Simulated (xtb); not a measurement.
xtb 6.7.1, GFN1-xTB: Ga(Cp) triplet ([Ga+].c1cc[cH-]c1), charge 0, multiplicity 3, 11 atoms. The geometry is a generated start, not checked to be a minimum at this level.

method: GFN1-xTB
--acc: 1 (default)
--etemp (K): 300 (default)
detailed input (--input): none: ANC optimiser, Lindh (1995) Hessian, microcycle=20, maxdispl=1.0, hlow=0.01 (default)
basis functions: 40
valence electrons: 28

```xyz
11

Ga     1.4449     0.1506    -1.4575
C      0.3718    -1.0449     0.4771
C     -0.6300    -0.8991    -0.4993
C     -0.9106     0.4724    -0.6340
C     -0.0804     1.1752     0.2569
C      0.7130     0.2378     0.9428
H      0.7289    -1.9795     0.8804
H     -1.1772    -1.6986    -0.9726
H     -1.7043     0.8975    -1.2284
H     -0.1284     2.2326     0.4663
H      1.3723     0.4559     1.7683
```

Charge 0 and multiplicity 3 are set for this test and not shown to be the ground state. GFN-xTB has no spin term: --uhf 2 sets the occupations alone.

The structure is relaxed from this start with --opt LEVEL for the levels crude, sloppy, loose, lax, normal, tight, vtight, extreme, once each. Up to the end of the extreme run atoms move by at most 0.92 Å along an axis.

Q: What is the loosest level that ends within 1 meV of the extreme run, and how many cycles does it take?

A: sloppy: 27 cycles against 33, ending 0.63 meV above.

```tsv
level	cycles	energy above the extreme run (meV)	gradient norm (eV/Å)
crude	23	21	0.28
sloppy	27	0.63	0.13
loose	28	0.18	0.096
lax	28	0.18	0.096
normal	30	under 0.01	0.019
tight	30	under 0.01	0.019
vtight	32	under 0.01	0.0026
extreme	33	—	0.0019
```
